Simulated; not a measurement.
```xyz
24
Lattice="4.2144 0.0000 0.0000 -2.1072 3.6497 0.0000 0.0000 0.0000 39.1178" Properties=species:S:1:pos:R:3 pbc="T T T"
Al     0.0000     0.0000    -0.0227
As     0.0000     0.0000     2.4638
Al     0.0000     2.4332     3.2269
As     0.0000     2.4332     5.7106
Al     2.1072     1.2166     6.4741
As     2.1072     1.2166     8.9575
Al     0.0000     0.0000     9.7214
As     0.0000     0.0000    12.2055
Al     0.0000     2.4332    12.9647
As     0.0000     2.4332    15.4457
Ga     2.1072     1.2166    16.2246
As     2.1072     1.2166    18.7147
Ga     0.0000     0.0000    19.4898
As     0.0000     0.0000    21.9832
Ga     0.0000     2.4332    22.7587
As     0.0000     2.4332    25.2524
Ga     2.1072     1.2166    26.0278
As     2.1072     1.2166    28.5217
Ga     0.0000     0.0000    29.2969
As     0.0000     0.0000    31.7908
Ga     0.0000     2.4332    32.5663
As     0.0000     2.4332    35.0591
Ga     2.1072     1.2166    35.8384
As     2.1072     1.2166    38.3376
```

Calculation: PBE (plane waves to 420 eV, PAW). No spin–orbit coupling; PBE places the conduction band too low against experiment, which narrows gaps or can invert the band order. Its k-point mesh 9×9×1, Fermi–Dirac width 0.01 eV.

This cell holds two materials in layers. Name them, and give its gap.

A (111) superlattice of 5 double layers of AlAs and 7 of GaAs (both in the zinc blende type), in-plane lattice that of InP; the cell holds Al5As12Ga7.
strain of bulk AlAs held on this lattice, in plane and along the normal: +4.04 %, then -1.83 %
strain of bulk GaAs held on this lattice, in plane and along the normal: +3.73 %, then -1.45 %
PBE gap of the superlattice over the mesh and a few points off it: 0.17 eV. This is an upper bound, since band edges can lie between these points: bulk GaAs strained in the same way has a PBE gap of 0.26 eV on a 9×9×3 mesh, but 0.09 eV after a search of the whole zone. In that strained GaAs, PBE puts the s-like conduction state below the top valence states at Γ, so its small gap is an inverted one; the superlattice's band order was not determined.
slope of the mean potential energy in AlAs: +0.7 MV/cm × e
slope of the mean potential energy in GaAs: -0.6 MV/cm × e
